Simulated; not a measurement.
Unnamed-code run on InHO2 (Pm, 8 atoms in the cell): self-consistent single point

Level of theory: PBEsol, default PAW files made with PBE (plane waves; the unnamed code).

Input as run:

Unnamed-code input:
```yaml
crystal:
  lattice:
    - [3.282008, 0.000000, 0.000000]
    - [0.000000, 4.567567, 0.000000]
    - [0.000000, 0.000000, 5.275619]
  atoms:
    - { symbol: In, position: [0.000000, 0.727940, 0.009828] }
    - { symbol: In, position: [0.500000, 0.272060, 0.500350] }
    - { symbol: H, position: [0.000000, 0.801100, 0.479110] }
    - { symbol: H, position: [0.500000, 0.198900, 0.979110] }
    - { symbol: O, position: [0.000000, 0.522820, 0.638510] }
    - { symbol: O, position: [0.500000, 0.477180, 0.138510] }
    - { symbol: O, position: [0.000000, 0.981580, 0.364030] }
    - { symbol: O, position: [0.500000, 0.018420, 0.864030] }
basis:
  ecutwfc: 420.0
kpoints:
  mp_grid: { grid: [8, 6, 5] }
hamiltonian:
  xc: pbesol
  pseudopotentials: { kind: paw }
scf:
  occupations: { method: fermi_dirac, width: 0.01 }
output:
  forces: true
  eigenvalues: true
  stress: true
```

Output, abridged:

```
WARN dft: RAYON_NUM_THREADS=1 ignored (pool sized by the plan → 1); use --threads N
Pseudopotentials: kind: paw
Pseudopotential: In, paw, valence charge 13
Pseudopotential: H, paw, valence charge 1
Pseudopotential: O, paw, valence charge 6
Crystal: 8 atoms, lattice volume = 79.086 Å³
Basis set: ecut = 420 eV, 1557 PW (Γ), exchange–correlation on 48×64×72 points (8 copies of the dense FFT grid, shifted against one another)
Bands: 34, of which v1, the nominal top of the filled ones, is band 26 counted from 1 (25 counted from 0)
Symmetry: 2 space group operations
Space group: Pm (ITA 6), of the structure as read, at distance tolerance 4.3e-5 Å
k-points: 80 of 240 (time reversal used)
PAW frozen core: In, regenerated for the run's functional, and the local potential with it
PAW frozen core: O, regenerated for the run's functional, and the local potential with it
Initial density: superposition of atomic densities (neutral atoms: chi_scale 0, normalization atom), corrected by the library's trained network
Initial wavefunctions: pseudopotential atomic-orbital guess
Eigensolver: davidson
Functional: x = pbesol(κ = 0.804, μ = 0.12345679012345678), c = pbesol(β = 0.046)
SCF iter   1: F=—  HF=-13326.971833 eV  |F-HF|=—  |Δ(HF+E_count)|=         —  Δρ=1.48e-2  dr2=1.37e-1  ethr=1.77e-3  ⟨swp⟩=6.3  Hψ=11710  notcnv=0
all-band conjugate gradients solve this SCF's bands
preconditioner: auto → Resta (q_TF=auto, 2.544 Å⁻¹)
SCF iter   2: F=—  HF=-13326.933336 eV  |F-HF|=—  |Δ(HF+E_count)|=   3.85e-2  Δρ=2.94e-3  dr2=3.67e-3  ethr=2.64e-4  ⟨swp⟩=2.2  Hψ=4629  notcnv=0  defer=298
SCF iter   3: F=—  HF=-13326.932822 eV  |F-HF|=—  |Δ(HF+E_count)|=   5.14e-4  Δρ=1.31e-3  dr2=9.93e-4  ethr=7.06e-6  ⟨swp⟩=2.2  Hψ=4486  notcnv=0  defer=298
SCF iter   4: F=—  HF=-13326.932853 eV  |F-HF|=—  |Δ(HF+E_count)|=   3.09e-5  Δρ=5.56e-4  dr2=1.92e-4  ethr=1.91e-6  ⟨swp⟩=2.4  Hψ=4779  notcnv=0  defer=298
SCF iter   5: F=—  HF=-13326.932846 eV  |F-HF|=—  |Δ(HF+E_count)|=   7.13e-6  Δρ=1.82e-4  dr2=2.20e-5  ethr=3.68e-7  ⟨swp⟩=2.1  Hψ=3430  notcnv=0  defer=298
SCF iter   6: F=—  HF=-13326.932795 eV  |F-HF|=—  |Δ(HF+E_count)|=   5.06e-5  Δρ=5.44e-5  dr2=2.42e-6  ethr=4.23e-8  ⟨swp⟩=2.0  Hψ=3365  notcnv=0  defer=298
SCF iter   7: F=—  HF=-13326.932797 eV  |F-HF|=—  |Δ(HF+E_count)|=   2.14e-6  Δρ=5.43e-5  dr2=1.97e-6  ethr=4.66e-9  ⟨swp⟩=2.8  Hψ=4427  notcnv=0  defer=298
SCF iter   8: F=-13326.932797 eV  HF=-13326.932797 eV  |F-HF|=2.50e-8  |Δ(HF+E_count)|=   2.27e-7  Δρ=5.99e-6  dr2=2.26e-8  ethr=1.92e-10  ⟨swp⟩=8.9  Hψ=14623  notcnv=0
SCF 1 converged in 8 iterations: F = -13326.932797 eV  dr2 = 2.26e-8
SCF converged after 8 iterations
Free energy (F): -13326.932797 eV
Harris-Foulkes:  -13326.932797 eV  (|F-HF|=2.50e-8)
Internal energy: -13326.932797 eV  (E = F + TS)
E sigma→0 (E₀):  -13326.932797 eV
Fermi energy:    8.381218 eV
--- Per-component energies (eV) ---
  E_band       = -50.489500
  E_kinetic    = 1219.929384
  E_local      = -3417.998440  (includes V_loc(G=0)·N_el)
  E_nonlocal   = 942.367642
  E_hartree    = 1283.862146
  E_xc         = -732.848622
  E_vxc        = -593.458630  (∫ρ·V_xc dr)
  E_paw        = -8791.625276  (= ΣΔE_a)
  E_vpaw       = -769.062028  (= ΣTr[D̂ρ^β])
  E_aug_tail   = 0.007554  (compensation charges beyond the density's cutoff)
  E_ewald      = -3831.240141
  E_core_change = 0.612957  (= ΣΔE_core)
  E_smearing   = -0.000000  (= −TS)
  E_closure    = -0.000000  (closes the sum)
  Σ components = -13326.932797   (vs F -13326.932797, Δ=0.00e0)
--- Forces (eV/Å), atoms counted from 1 ---
  atom   1  In     0.00000000     0.09292992    -0.74410091
  atom   2  In     0.00000000     0.01318868     0.24526388
  atom   3  H      0.00000000    -0.53661014     0.54867310
  atom   4  H      0.00000000     0.40484530     0.27532952
  atom   5  O      0.00000000     0.15794372     0.10459502
  atom   6  O      0.00000000    -0.15251038     0.08640771
  atom   7  O      0.00000000     0.54108753    -0.29537595
  atom   8  O      0.00000000    -0.52087617    -0.22082538
  max |Σ_I F_I| component: 3.30e-5 eV/Å
--- Stress (GPa, compression-positive) ---
        2.257455       0.000000       0.000000
        0.000000       3.402264      -0.181489
        0.000000      -0.181489       2.570702
  P = ⅓ Tr σ = 2.7435 GPa (27.435 kbar)
  The stress holds the Pulay correction. Without it, at fixed plane waves, as pw.x and ABINIT print it: P = 1.8993 GPa
--- Band table (eV; the first three rows and the last of 80) ---
  k-point 0: bands = ["-11.2275", "-10.5848", "-8.8828", "-8.6896", "-4.9537", "-4.7188", "-4.6679", "-4.6539", "-4.6401", "-4.4398", "-4.3491", "-4.3420", "-4.2926", "-3.6162", "1.2222", "2.2328", "2.7265", "3.8003", "4.8531", "5.1053", "6.1709", [...]
  k-point 1: bands = ["-11.1549", "-10.6165", "-8.9361", "-8.7362", "-4.8641", "-4.7042", "-4.6627", "-4.6351", "-4.6120", "-4.4293", "-4.3554", "-4.3445", "-4.3035", "-3.7186", "1.2545", "2.0382", "2.8759", "4.1407", "4.9554", "4.9697", "6.0391", [...]
  k-point 2: bands = ["-10.9822", "-10.7236", "-9.0196", "-8.8106", "-4.7205", "-4.6767", "-4.6538", "-4.6265", "-4.5261", "-4.4441", "-4.3455", "-4.3250", "-4.2632", "-3.9786", "1.3757", "1.6744", "3.4058", "4.2447", "4.9589", "5.2787", "5.7038", [...]
  k-point 79: bands = ["-10.7005", "-10.5250", "-9.0808", "-8.8586", "-4.5826", "-4.5783", "-4.4685", "-4.4569", "-4.4020", "-4.4014", "-4.2603", "-4.2527", "-3.9053", "-3.8672", "1.9938", "2.0735", "2.2320", "2.2669", "4.4388", "4.4712", "5.6435", [...]
```

The run converged in 8 iterations.

The starting cell comes from a database of computed structures (which also holds hypothetical and non-ambient phases and stackings), without a prior relaxation at this level. Its lattice was rescaled by up to half a per cent. One atom was moved a little off its site on purpose. The unnamed code's pressure includes its estimate of the finite-basis (Pulay) stress. Without the estimate this run gives 1.90 GPa.
